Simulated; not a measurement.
A structure of (AlN)7/(GaN)7 zinc blende (110) superlattice on GaN (AlN and GaN held in this type, which need not be the stable form) off equilibrium:

```xyz
28
Lattice="3.2163 0.0000 0.0000 0.0000 4.5485 0.0000 0.0000 0.0000 21.8834" Properties=species:S:1:pos:R:3 pbc="T T T"
Al     0.0000     0.0000     0.0000
N      1.6082     1.1371     0.0000
Al     1.6082     2.2743     1.5180
N      0.0000     3.4114     1.5180
Al     0.0000     0.0000     3.0361
N      1.6082     1.1371     3.0361
Al     1.6082     2.2743     4.5541
N      0.0000     3.4114     4.5541
Al     0.0000     0.0000     6.0721
N      1.6082     1.1371     6.0721
Al     1.6082     2.2743     7.5902
N      0.0000     3.4114     7.5902
Al     0.0000     0.0000     9.1082
N      1.6082     1.1371     9.1082
Ga     1.6082     2.2743    10.6713
N      0.0000     3.4114    10.6713
Ga     0.0000     0.0000    12.2795
N      1.6082     1.1371    12.2795
Ga     1.6082     2.2743    13.8877
N      0.0000     3.4114    13.8877
Ga     0.0000     0.0000    15.4958
N      1.6082     1.1371    15.4958
Ga     1.6082     2.2743    17.1040
N      0.0000     3.4114    17.1040
Ga     0.0000     0.0000    18.7122
N      1.6082     1.1371    18.7122
Ga     1.6082     2.2743    20.3203
N      0.0000     3.4114    20.3203
```

Level of theory: PBE (plane waves to 420 eV, PAW). Spin–orbit coupling is left out. Its k-point mesh 7×5×1, Fermi–Dirac width 0.01 eV.

Task: What forces act on the atoms (eV/Å, in the order given), and what is the pressure?

Result: 
| atom | Fx | Fy | Fz |
|---|---|---|---|
| Al1 | 0.000 | 0.252 | -0.513 |
| N2 | 0.000 | -0.892 | 0.410 |
| Al3 | 0.000 | 0.362 | -0.117 |
| N4 | 0.000 | -0.365 | -0.058 |
| Al5 | 0.000 | 0.354 | -0.013 |
| N6 | 0.000 | -0.356 | -0.004 |
| Al7 | 0.000 | 0.347 | 0.000 |
| N8 | 0.000 | -0.349 | 0.000 |
| Al9 | 0.000 | 0.354 | 0.013 |
| N10 | 0.000 | -0.356 | 0.004 |
| Al11 | 0.000 | 0.362 | 0.117 |
| N12 | 0.000 | -0.365 | 0.058 |
| Al13 | 0.000 | 0.252 | 0.513 |
| N14 | 0.000 | -0.892 | -0.410 |
| Ga15 | 0.000 | 0.142 | 0.501 |
| N16 | 0.000 | 0.491 | -0.356 |
| Ga17 | 0.000 | -0.019 | 0.076 |
| N18 | 0.000 | 0.028 | 0.042 |
| Ga19 | 0.000 | -0.008 | 0.003 |
| N20 | 0.000 | 0.011 | -0.001 |
| Ga21 | 0.000 | -0.001 | 0.000 |
| N22 | 0.000 | 0.003 | 0.000 |
| Ga23 | 0.000 | -0.008 | -0.003 |
| N24 | 0.000 | 0.011 | 0.001 |
| Ga25 | 0.000 | -0.019 | -0.076 |
| N26 | 0.000 | 0.028 | -0.042 |
| Ga27 | 0.000 | 0.142 | -0.501 |
| N28 | 0.000 | 0.491 | 0.356 |

Pressure: -3.20 GPa.
